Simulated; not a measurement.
(Al,Ti)N: AlTi3N4

A 64-atom cell of (Al,Ti)N started in the rock salt structure, site fractions Al 0.250, Ti 0.750, short-range order 0.00 among the nearest mixed sites of the first mixed sublattice (0 is random, a negative value favours unlike neighbours), space group P1 at the end.

The mixing enthalpy is taken against the end members in the rock salt type (which need not be the stable form of AlN), relaxed in the same cell and mesh.

Level of theory: PBE (plane waves to 420 eV, PAW). Scalar-relativistic, without spin–orbit coupling; the runs are not spin-polarised. Its k-point mesh 3×3×3, Fermi–Dirac width 0.05 eV.

- volume per atom = 9.35 Å³
- N–Ti bonds (within 1.22 times the sum of covalent radii) = 2.125 Å on average, from 2.041 to 2.210 (144)
- Al–N bonds (within 1.22 times the sum of covalent radii) = 2.056 Å on average, from 1.997 to 2.165 (48)
- mixing enthalpy per site of the mixed sublattice = 119 meV
- departure of the mean lattice parameter from Vegard's line = +0.2 %

```yaml
crystal:
  lattice:
    - [8.43357, 0.00143, -0.00449]
    - [0.00143, 8.42010, 0.00290]
    - [-0.00449, 0.00290, 8.42564]
  atoms:
    - { symbol: Ti, position: [0.49820, 0.99781, 0.99764] }
    - { symbol: Ti, position: [0.75113, 0.25078, 0.99518] }
    - { symbol: Al, position: [0.74609, 0.00195, 0.25251] }
    - { symbol: Ti, position: [0.00158, 0.00132, 0.99981] }
    - { symbol: Al, position: [0.25368, 0.25464, 0.00124] }
    - { symbol: Ti, position: [0.50782, 0.50309, 0.99350] }
    - { symbol: Ti, position: [0.74938, 0.74960, 0.99704] }
    - { symbol: Ti, position: [0.24661, 0.99592, 0.25110] }
    - { symbol: Al, position: [0.50067, 0.25044, 0.25031] }
    - { symbol: Al, position: [0.74669, 0.49766, 0.25322] }
    - { symbol: Al, position: [0.50432, 0.00338, 0.49649] }
    - { symbol: Al, position: [0.74616, 0.24777, 0.49444] }
    - { symbol: Ti, position: [0.75187, 0.99846, 0.75356] }
    - { symbol: Ti, position: [0.99195, 0.49913, 0.99840] }
    - { symbol: Ti, position: [0.25086, 0.75360, 0.00416] }
    - { symbol: Ti, position: [0.00371, 0.24666, 0.25006] }
    - { symbol: Al, position: [0.25393, 0.49507, 0.24602] }
    - { symbol: Ti, position: [0.49442, 0.75122, 0.24891] }
    - { symbol: Ti, position: [0.00354, 0.00086, 0.50038] }
    - { symbol: Ti, position: [0.24751, 0.24760, 0.50141] }
    - { symbol: Ti, position: [0.49938, 0.50164, 0.50665] }
    - { symbol: Ti, position: [0.75180, 0.74756, 0.50388] }
    - { symbol: Ti, position: [0.24861, 0.00011, 0.74850] }
    - { symbol: Ti, position: [0.50180, 0.24924, 0.75073] }
    - { symbol: Ti, position: [0.74931, 0.50058, 0.75064] }
    - { symbol: Ti, position: [0.00531, 0.75259, 0.25111] }
    - { symbol: Ti, position: [0.00065, 0.49927, 0.50135] }
    - { symbol: Ti, position: [0.24832, 0.75224, 0.49700] }
    - { symbol: Ti, position: [0.99788, 0.24769, 0.74952] }
    - { symbol: Al, position: [0.24841, 0.49948, 0.75550] }
    - { symbol: Ti, position: [0.50110, 0.75173, 0.75081] }
    - { symbol: Ti, position: [0.99806, 0.75239, 0.74869] }
    - { symbol: N, position: [0.74397, 0.25286, 0.25374] }
    - { symbol: N, position: [0.00069, 0.49922, 0.25045] }
    - { symbol: N, position: [0.99161, 0.24793, 0.49890] }
    - { symbol: N, position: [0.25745, 0.25793, 0.24369] }
    - { symbol: N, position: [0.49939, 0.49427, 0.25124] }
    - { symbol: N, position: [0.74885, 0.74601, 0.25114] }
    - { symbol: N, position: [0.98819, 0.99996, 0.25112] }
    - { symbol: N, position: [0.50505, 0.24387, 0.49370] }
    - { symbol: N, position: [0.74871, 0.49165, 0.49115] }
    - { symbol: N, position: [0.99878, 0.75147, 0.50104] }
    - { symbol: N, position: [0.74905, 0.25159, 0.74005] }
    - { symbol: N, position: [0.00895, 0.50068, 0.74981] }
    - { symbol: N, position: [0.00767, 0.24950, 0.00027] }
    - { symbol: N, position: [0.25068, 0.73602, 0.24893] }
    - { symbol: N, position: [0.50666, 0.00611, 0.25572] }
    - { symbol: N, position: [0.25083, 0.49763, 0.49854] }
    - { symbol: N, position: [0.50162, 0.75926, 0.49940] }
    - { symbol: N, position: [0.74417, 0.00648, 0.49153] }
    - { symbol: N, position: [0.25069, 0.26017, 0.75789] }
    - { symbol: N, position: [0.48978, 0.50011, 0.74888] }
    - { symbol: N, position: [0.75056, 0.74810, 0.74976] }
    - { symbol: N, position: [0.00036, 0.99894, 0.74932] }
    - { symbol: N, position: [0.49523, 0.24917, 0.00595] }
    - { symbol: N, position: [0.75029, 0.49836, 0.01190] }
    - { symbol: N, position: [0.00056, 0.75119, 0.99948] }
    - { symbol: N, position: [0.25991, 0.00161, 0.49940] }
    - { symbol: N, position: [0.24951, 0.73927, 0.75190] }
    - { symbol: N, position: [0.50031, 0.00079, 0.74079] }
    - { symbol: N, position: [0.25042, 0.49383, 0.00188] }
    - { symbol: N, position: [0.49912, 0.75235, 0.00043] }
    - { symbol: N, position: [0.74903, 0.00219, 0.01146] }
    - { symbol: N, position: [0.25113, 0.01002, 0.00075] }
```
